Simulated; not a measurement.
Starting geometry of a relaxation of a model of amorphous Hf18O36C, as a machine-learned potential (CHGNet) left it. It is a model cell: composition and starting density were chosen by hand, and all elements were melted together.

```
Hf18CO36
1.0
    8.91286     0.00000     0.00000
    0.00000     8.91286     0.00000
    0.00000     0.00000     8.91286
Hf O C
18 36 1
Direct
  0.64493   0.45595   0.69523
  0.18061   0.75233   0.00415
  0.87603   0.78338   0.71915
  0.05248   0.10423   0.73872
  0.64626   0.81782   0.09757
  0.46597   0.77338   0.78006
  0.45298   0.56239   0.41186
  0.83533   0.40378   0.32069
  0.68213   0.09170   0.82718
  0.57388   0.42492   0.06211
  0.07549   0.75480   0.40844
  0.26823   0.42993   0.80939
  0.41945   0.19451   0.54314
  0.99499   0.06392   0.13737
  0.92276   0.48059   0.94843
  0.19440   0.38400   0.21609
  0.36580   0.07208   0.99154
  0.67567   0.88216   0.43838
  0.75992   0.97126   0.64307
  0.67054   0.46785   0.46489
  0.52597   0.56271   0.86957
  0.39914   0.50953   0.18804
  0.89542   0.07180   0.91760
  0.21320   0.15939   0.14939
  0.39637   0.29970   0.95092
  0.26132   0.66828   0.79824
  0.56803   0.73543   0.29443
  0.72625   0.33566   0.89548
  0.56961   0.71589   0.59018
  0.67067   0.30473   0.21598
  0.93657   0.21995   0.58043
  0.99386   0.11062   0.36614
  0.86500   0.74024   0.48824
  0.41310   0.44559   0.62854
  0.50489   0.02308   0.43533
  0.05920   0.33967   0.82920
  0.33323   0.33211   0.38810
  0.04092   0.53388   0.32254
  0.97450   0.71760   0.92332
  0.68608   0.82501   0.86915
  0.58826   0.04768   0.03797
  0.84383   0.55492   0.73735
  0.40636   0.82554   0.02101
  0.45567   0.00584   0.77774
  0.16113   0.97946   0.92850
  0.79647   0.92569   0.22672
  0.75041   0.58056   0.09284
  0.96657   0.31549   0.13326
  0.15971   0.51847   0.02500
  0.25159   0.19757   0.69282
  0.61096   0.23412   0.65835
  0.09925   0.85381   0.20244
  0.27624   0.68797   0.45477
  0.06086   0.89872   0.63165
  0.92018   0.22182   0.43362
```

Level of theory: PBE, scalar-relativistic without spin-orbit coupling (plane waves to 420 eV, PAW). Sampling: the zone centre alone; Fermi-Dirac width 0.02 eV; no spin polarisation. The cell may change its volume and shape.

Neighbours within Hf-Hf 3.34 Å, Hf-O 2.82 Å, Hf-C 2.51 Å, O-O 1.58 Å, O-C 1.70 Å, C-C 1.78 Å count as bonded. Two cations that share two anions don't count as bonded, nor two that share one unless they lie closer than Hf-Hf 3.25 Å, Hf-C 2.44 Å, C-C 1.63 Å.

What does the relaxation do?

The energy falls by 34 meV/atom in 29 steps, and the largest force component goes from 1.47 to 0.029 eV/Å. The run converged. The volume changes by +0.8 %, to 713.7 Å³ (the energy change holds a step of up to some meV/atom where a fresh plane-wave basis is taken at the new cell). Stress components of up to 0.0 GPa stay. Mean coordination at one set of cut-offs (metal atoms count anions alone where O, N, F or Cl are present): Hf 6.22 to 6.28, O 3.17 to 3.19, C 3.00 to 3.00.

How do the atoms move (Å, apart from the cell's own change and a common shift)?


| atom | dx | dy | dz |
|---|---|---|---|
| Hf11 | 0.03 | 0.62 | 0.15 |
| O31 | 0.57 | -0.05 | -0.26 |
| C55 | 0.54 | -0.13 | -0.27 |
| O32 | 0.09 | -0.52 | -0.08 |
| Hf16 | -0.25 | -0.14 | 0.25 |
| O48 | -0.25 | -0.23 | -0.16 |
| O38 | -0.28 | -0.12 | -0.22 |
| O23 | -0.03 | -0.18 | -0.22 |
| O30 | -0.25 | -0.07 | 0.11 |
| O50 | 0.19 | 0.08 | 0.17 |
| Hf2 | -0.01 | -0.21 | 0.11 |
| Hf14 | 0.00 | -0.13 | -0.19 |
| O49 | -0.03 | -0.22 | 0.00 |
| O33 | 0.15 | 0.12 | 0.12 |
| Hf8 | -0.11 | -0.18 | -0.06 |
| Hf13 | 0.14 | 0.13 | 0.09 |
| Hf4 | 0.11 | 0.15 | -0.02 |
| O27 | -0.05 | 0.14 | 0.10 |
| O47 | -0.17 | -0.05 | -0.06 |
| O53 | -0.14 | 0.10 | -0.05 |
| Hf3 | 0.03 | 0.13 | 0.12 |
| Hf7 | -0.15 | 0.07 | -0.05 |
| O35 | 0.07 | 0.07 | 0.14 |
| O54 | 0.10 | 0.09 | 0.10 |
| O52 | -0.04 | -0.14 | -0.08 |
| Hf1 | 0.04 | 0.14 | -0.06 |
| O37 | -0.09 | 0.06 | 0.12 |
| O36 | -0.01 | 0.10 | -0.12 |
| O51 | 0.10 | 0.10 | 0.00 |
| Hf10 | -0.11 | -0.08 | 0.04 |
| O46 | -0.04 | -0.02 | -0.12 |
| O22 | -0.04 | 0.12 | 0.01 |
| O42 | -0.01 | 0.10 | 0.04 |
| O34 | 0.03 | 0.10 | -0.02 |
| O20 | -0.01 | 0.09 | -0.05 |
| Hf17 | -0.07 | -0.06 | 0.03 |
| Hf18 | 0.08 | 0.04 | 0.03 |
| O24 | -0.06 | -0.07 | 0.00 |
| Hf15 | -0.07 | -0.06 | 0.00 |
| O44 | 0.05 | 0.06 | 0.04 |
| O29 | 0.04 | 0.05 | 0.05 |
| O26 | 0.04 | 0.06 | 0.05 |
| O41 | -0.08 | 0.00 | 0.02 |
| O19 | -0.04 | 0.05 | -0.05 |
| O45 | -0.04 | 0.01 | 0.07 |
| O43 | -0.06 | -0.05 | 0.02 |
| Hf12 | 0.06 | 0.00 | 0.05 |
| O39 | 0.02 | -0.05 | 0.05 |
| Hf6 | 0.03 | 0.04 | 0.05 |
| O25 | 0.05 | -0.03 | 0.00 |
| O21 | -0.01 | -0.03 | -0.05 |
| Hf5 | -0.01 | -0.03 | 0.04 |
| O40 | -0.03 | 0.01 | 0.04 |
| O28 | -0.01 | -0.03 | -0.02 |
| Hf9 | -0.02 | 0.03 | 0.01 |
